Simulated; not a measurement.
A computed series for Te: pressure series

Base system: Te (space group P3_121, No. 152; a = 4.317 Å, c = 5.957 Å; made of chains).

Cell and atoms are relaxed at each pressure.

Calculations: unnamed code, PBEsol, PAW, cutoff 420 eV, no spin-orbit coupling.

Computed cases, in order: pressure −2 GPa; 0 GPa (base); pressure 0.9 GPa; pressure 2.1 GPa; pressure 4.5 GPa; pressure 9 GPa; pressure 15 GPa; pressure 22.5 GPa; pressure 30 GPa.

### Question
Between which two neighbouring cases does the band gap open or close? Count a gap under 0.01 eV as closed.

### Answer
Between pressure −2 GPa (0.20 eV) and 0 GPa (base) (under 0.01 eV, closed within the smearing of 0.05 eV). The whole series: pressure −2 GPa: 0.20 eV; 0 GPa (base): under 0.01 eV; pressure 0.9 GPa: zero; pressure 2.1 GPa: zero; pressure 4.5 GPa: zero; pressure 9 GPa: zero; pressure 15 GPa: zero; pressure 22.5 GPa: zero; pressure 30 GPa: zero.

The mesh was chosen for an insulator and is coarse for the gapless case. From pressure 9 GPa on, the axis ratios lie over 15 % from the base's, so the cell there is far from its starting form. With Te present, leaving out spin-orbit coupling can change the band edges. Load acts through the strain it causes; cell and atoms are relaxed under it. Stability against distortions was not tested. No other phases were tried under pressure. Along this pressure series the structure jumps between pressure 4.5 GPa and pressure 9 GPa; cells beyond that are another form of it. No dispersion term is included in the PBEsol runs. The zero or small gap of Te can change with the level of theory.
